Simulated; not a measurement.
A set of cells, compared by their band gap.

Cell A: BeSe (zinc blende, F-43m), 2 atoms in the cell, k-point mesh 12×12×12 on the run's own vectors.
```yaml
crystal:
  lattice:
    - [0.00000, 2.58886, 2.58886]
    - [2.58886, 0.00000, 2.58886]
    - [2.58886, 2.58886, 0.00000]
  atoms:
    - { symbol: Be, position: [0.00000, 0.00000, 0.00000] }
    - { symbol: Se, position: [0.25000, 0.25000, 0.25000] }
```

Cell B: BeSe (wurtzite, P6₃mc), 4 atoms in the cell; this is a structure built by hand that this text hasn't matched to a measured one, k-point mesh 12×12×6 on the run's own vectors.
```xyz
4
Lattice="3.6502 0.0000 0.0000 -1.8251 3.1612 0.0000 0.0000 0.0000 6.0196" Properties=species:S:1:pos:R:3 pbc="T T T"
Be     0.0000     2.1074    -0.0031
Se     1.8251     1.0537     0.7555
Be     1.8251     1.0537     3.0067
Se     0.0000     2.1074     3.7653
```

Plane-wave PAW calculations with the program, its default PAW set, cutoff 420 eV. The structures are at rest with PBE; other levels are single points on them. HSE06 runs on coarser k-point meshes, its gaps mended by the PBE difference between the two meshes. Neutral cells; Fermi-Dirac smearing of at most 0.05 eV in the solids, energies taken to zero width. The lattices are those relaxed with PBE, so at other levels the solids can be strained, which adds to the spread. The runs are scalar-relativistic, without spin-orbit coupling. A dispersion term ran beside these levels; it doesn't touch the electrons. Gaps are highest filled to lowest empty Kohn-Sham level on the run's k-point mesh, states of defects and surfaces included; edges off the mesh make the true gap smaller, and under 0.08 eV counts as none.

### Question
Predict the band gap (eV) of each cell with PBE.

### Answer
| cell | PBE |
|---|---|
| A | 2.67 (indirect) |
| B | 3.33 (indirect) |

With PBE the value of B exceeds that of A by 0.66 eV.

### Question
And at the other levels?

### Answer
| cell | HSE06 |
|---|---|
| A | 3.52 |
| B | 4.20 |

With HSE06 the value of B exceeds that of A by 0.68 eV.
